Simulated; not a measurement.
Functionals compared on the unreconstructed (0001) surface of MoP (top plane Mo), in the program (plane waves, PAW). The structure was relaxed with PBE; the other rows are single points on it. Cutoff 420 eV (500 eV for r2SCAN).

Slab: 28 atoms, 9.4 Å thick at the start (thin: gaps and levels are the slab's own); k 5x5x1, smearing 0.1 eV, dipole-corrected; 12 atoms held, the rest relaxed; symmetry of the start imposed; no spin, no spin-orbit, no U.

| functional | work function of the top face (eV) | rough cost of the single point |
|---|---|---|
| PBE | 4.13 | – |
| RPBE | … | roughly 50 core-seconds |

Fill in the missing entries.


- RPBE, work function of the top face (eV): 3.96

The program is a code for electronic structure.
